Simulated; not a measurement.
A structure of rock-salt TiC (1 1 1) on diamond (1 1 1) (film strained to the substrate, started from cuts of the bulks and a machine-learned relaxation; slabs C56 and C12Ti12, which can lie off the formulas) off equilibrium:

```
CELL_PARAMETERS angstrom
      5.05093     0.00000    -0.00588
      2.52547     4.37424     0.01065
     -1.08169    -1.74407    25.29306
ATOMIC_POSITIONS crystal
  C  0.95384 0.60485 0.05881
  C  0.45247 0.60539 0.05807
  C  0.95376 0.10538 0.05869
  C  0.45195 0.10504 0.05808
  C  0.28438 0.93141 0.03938
  C  0.78639 0.93174 0.04102
  C  0.28504 0.43163 0.03959
  C  0.78686 0.43144 0.04063
  C  0.62364 0.30335 0.14081
  C  0.12420 0.30302 0.14108
  C  0.62357 0.80334 0.14087
  C  0.12426 0.80312 0.14101
  C  0.95676 0.62872 0.12094
  C  0.45599 0.62914 0.12049
  C  0.95681 0.12880 0.12083
  C  0.45576 0.12904 0.12053
  C  0.29485 0.00004 0.22268
  C  0.79472 0.00009 0.22260
  C  0.29488 0.50008 0.22269
  C  0.79476 0.50001 0.22260
  C  0.62719 0.32577 0.20217
  C  0.12747 0.32567 0.20232
  C  0.62718 0.82577 0.20220
  C  0.12748 0.82571 0.20229
  C  0.96475 0.69752 0.30420
  C  0.46498 0.69761 0.30418
  C  0.96482 0.19724 0.30415
  C  0.46456 0.19767 0.30417
  C  0.29741 0.02310 0.28381
  C  0.79728 0.02308 0.28378
  C  0.29743 0.52325 0.28384
  C  0.79753 0.52293 0.28378
  C  0.63410 0.39515 0.38544
  C  0.13324 0.39492 0.38575
  C  0.63410 0.89629 0.38573
  C  0.13526 0.89427 0.38575
  C  0.96690 0.72080 0.36538
  C  0.46737 0.72113 0.36529
  C  0.96690 0.22009 0.36527
  C  0.46606 0.22141 0.36528
  C  0.30426 0.09121 0.46763
  C  0.80768 0.09384 0.46706
  C  0.30702 0.58488 0.46714
  C  0.79808 0.59448 0.46713
  C  0.63683 0.41676 0.44636
  C  0.13392 0.41701 0.44692
  C  0.63668 0.91993 0.44687
  C  0.13976 0.91404 0.44689
  C  0.97425 0.78583 0.54376
  C  0.45239 0.79025 0.55060
  C  0.97712 0.30782 0.55050
  C  0.49472 0.26512 0.55055
  C  0.30721 0.11313 0.52882
  C  0.81917 0.11109 0.52858
  C  0.30469 0.60357 0.52869
  C  0.79741 0.62554 0.52868
  C  0.35026 0.81077 0.60571
  C  0.60155 0.17581 0.60545
  C  0.98173 0.43097 0.60563
  C  0.31752 0.17558 0.70787
  C  0.65107 0.50862 0.70775
  C  0.98406 0.84355 0.70942
  C  0.32177 0.54894 0.81175
  C  0.65571 0.88168 0.81176
  C  0.98907 0.21480 0.81176
  C  0.32352 0.92230 0.91510
  C  0.65921 0.25928 0.91686
  C  0.99391 0.58992 0.91688
  Ti 0.30596 0.49977 0.65581
  Ti 0.65884 0.82197 0.65568
  Ti 0.98118 0.14611 0.65522
  Ti 0.32098 0.86133 0.75868
  Ti 0.65239 0.19539 0.75887
  Ti 0.98679 0.52640 0.75857
  Ti 0.32364 0.23495 0.86157
  Ti 0.65707 0.56773 0.86154
  Ti 0.99163 0.90087 0.86148
  Ti 0.32822 0.61084 0.96374
  Ti 0.65817 0.94262 0.95988
  Ti 0.99769 0.27468 0.96255
```

The numbers are results of PBE (plane waves to 420 eV, PAW), not measurements. No spin–orbit coupling; the runs are not spin-polarised. Its k-point mesh 6×6×1, Fermi–Dirac width 0.05 eV.

Q: What forces act on the atoms (eV/Å, in the order given), and what is the pressure?

A: 
```
atom      Fx      Fy      Fz
----  ------  ------  ------
C1    -0.020   0.353   0.458
C2     0.407  -0.151   0.191
C3    -0.410  -0.209   0.451
C4     0.293  -0.020   0.604
C5     0.270   0.381  -0.677
C6     0.888  -0.248  -0.291
C7    -0.543  -0.829  -0.619
C8    -0.801   0.757  -0.488
C9     0.023  -0.091  -0.225
C10   -0.017   0.017  -0.004
C11    0.095   0.005  -0.246
C12   -0.064   0.006  -0.179
C13    0.009  -0.176   0.227
C14   -0.237   0.023   0.446
C15    0.147   0.145   0.318
C16   -0.035  -0.031   0.329
C17    0.002   0.017  -0.074
C18    0.006  -0.004  -0.125
C19   -0.009   0.011  -0.086
C20    0.022   0.002  -0.074
C21   -0.029   0.052   0.090
C22   -0.008  -0.006   0.052
C23   -0.080  -0.008   0.082
C24    0.001   0.007   0.073
C25    0.003  -0.010  -0.044
C26    0.008  -0.001  -0.037
C27   -0.004  -0.014  -0.043
C28   -0.019   0.015  -0.038
C29   -0.009  -0.005   0.014
C30   -0.021   0.010   0.035
C31   -0.012   0.005   0.010
C32   -0.029   0.029   0.036
C33   -0.002  -0.029  -0.048
C34   -0.047  -0.019  -0.043
C35    0.015   0.005  -0.024
C36    0.030  -0.098  -0.053
C37   -0.018  -0.008   0.031
C38   -0.047  -0.031  -0.008
C39    0.015   0.022   0.016
C40    0.020  -0.050   0.005
C41    0.013  -0.010  -0.116
C42    0.167  -0.464  -0.408
C43   -0.499   0.103  -0.441
C44    0.361   0.400  -0.429
C45    0.001   0.010   0.479
C46    0.128  -0.087   0.049
C47   -0.119  -0.075   0.080
C48   -0.001   0.186   0.068
C49   -0.061   0.096   0.302
C50   -0.359  -0.103  -1.020
C51    0.108   0.385  -0.953
C52    0.237  -0.273  -0.992
C53   -0.026  -0.002  -0.097
C54   -0.051   0.690  -0.268
C55    0.587  -0.299  -0.164
C56   -0.590  -0.370  -0.215
C57    1.265   0.723  -0.057
C58   -1.129   0.686   0.004
C59   -0.004  -1.414   0.045
C60   -0.006   0.016  -0.590
C61   -0.014   0.026  -0.494
C62    0.007  -0.040  -1.564
C63    0.039   0.001  -0.455
C64   -0.062   0.017  -0.557
C65    0.002   0.011  -0.495
C66    0.156   0.086  -0.717
C67    0.016  -0.091  -0.240
C68   -0.099   0.073  -0.157
Ti69   0.120  -0.381   2.189
Ti70  -0.341   0.055   2.223
Ti71   0.269   0.311   2.292
Ti72   0.209  -0.055   0.952
Ti73  -0.056   0.207   0.931
Ti74  -0.140  -0.064   1.022
Ti75  -0.038  -0.119  -0.004
Ti76   0.041   0.151   0.058
Ti77   0.025   0.084   0.114
Ti78   0.866   0.311   0.127
Ti79  -1.164   0.227  -0.317
Ti80   0.351  -0.832  -0.228
```

Pressure: 7.95 GPa.
